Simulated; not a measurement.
# HF on beta-cristobalite SiO2(100) with geminal silanols

Substrate model: beta-cristobalite SiO2(100) with geminal silanols, 2x2 cell, lowest Si atoms H-capped and held; cell 10.3 x 10.3 Å; in-plane lattice constant set by hand; about 5 Å thick over its heavy atoms, 20 atoms held. Calculation: PBE-D3(BJ) (plane waves to 420 eV, PAW). Sampling: 1x1x1 k points. The slab states were run without spin polarisation. Results hold for this slab, coverage and mesh. Barriers come from a climbing-image nudged elastic band between relaxed ends, or a saddle search from its top (force threshold 0.05 eV/Å), without zero-point or thermal terms. The saddle order is not shown. The relaxed ends are local minima reached from one prepared geometry each.

1. HF replaces an OH group, which becomes water: barrier 1.09 eV forward and 1.30 eV back, reaction energy -0.21 eV (the top comes from a saddle search started at the highest image of an unfinished band). The reagent first adsorbs with -0.55 eV.
2. HF opens one Si-O bond into the lattice at a cation that keeps its OH group: the path is no single step: it dips on the way, to +0.29 eV against the start (images of the band, not relaxed states; only the highest image climbs, so other tops are lower bounds), and its highest point lies 1.32 eV over the start, 1.32 eV over the lowest state before it and 1.10 eV over the lowest state after it; reaction energy between the relaxed ends +0.22 eV (the top comes from a saddle search, the energies along the path from an unfinished band); its start lies 0.19 eV over the lowest one found with the same atoms. The reagent first adsorbs with -0.36 eV.

A negative sign marks an exothermic change. Adsorption energies are against the free molecule and the surface state that the step starts from.

The cristobalite slab is an idealised model of a hydroxylated silica surface, not a relaxed bulk phase.
